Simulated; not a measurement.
Consider a 16-atom cell of (Al,In)As started in the zinc blende structure, site fractions Al 0.375, In 0.625, short-range order -0.07 in the first shell of the mixed sites (0 is random, a negative value favours unlike neighbours), space group R3m at the end, an ordered arrangement that its symmetry holds. Its start:

```xyz
16
Lattice="0.0000 6.0120 6.0120 6.0167 -0.0047 6.0167 6.0120 6.0120 0.0000" Properties=species:S:1:pos:R:3 pbc="T T T"
In    -0.0447     0.0447     0.0020
In     2.9721     3.0399    -0.0339
Al     3.0148    -0.0372     3.0432
Al     6.0492     2.9972     3.0432
In    -0.0447     3.0040     2.9613
In     3.0080     6.0567     2.9613
In     3.0468     2.9651     6.0528
Al     6.0492     5.9748     6.0208
As     1.5976     1.4208     1.5852
As     4.5912     4.4144     1.5852
As     4.5066     1.5053     4.3472
As     7.4396     4.5843     4.4336
As     1.5067     4.5053     4.5127
As     4.5912     7.4327     4.6036
As     4.5066     4.6707     7.5126
As     7.3532     7.5173     7.5126
```

The mixing enthalpy is taken against the end members in the zinc blende type, relaxed in the same cell and mesh.

All values below come from PBE (plane waves to 420 eV, PAW). No spin–orbit coupling; PBE gaps are too small against experiment. Its k-point mesh 4×4×4, Fermi–Dirac width 0.01 eV.

| end member | weight | volume per atom (Å³) | PBE gap (eV) |
|---|---|---|---|
| AlAs | 0.375 | 23.52 | 1.51 |
| InAs | 0.625 | 29.65 | 0.00 |

**Question.** Predict the alloy's volume, bond lengths, mixing enthalpy and gap.

**Answer.** The volume per atom is 27.13 Å³ and the As–In bonds is 2.649 Å on average, from 2.613 to 2.695 (20). The Al–As bonds is 2.529 Å on average, from 2.488 to 2.570 (12). The mixing enthalpy per site of the mixed sublattice is 48 meV and the departure of the mean lattice parameter from Vegard's line comes out as under 0.15 %, inside the noise of the relaxations. The PBE gap over the mesh and listed points off it is 0.17 eV.
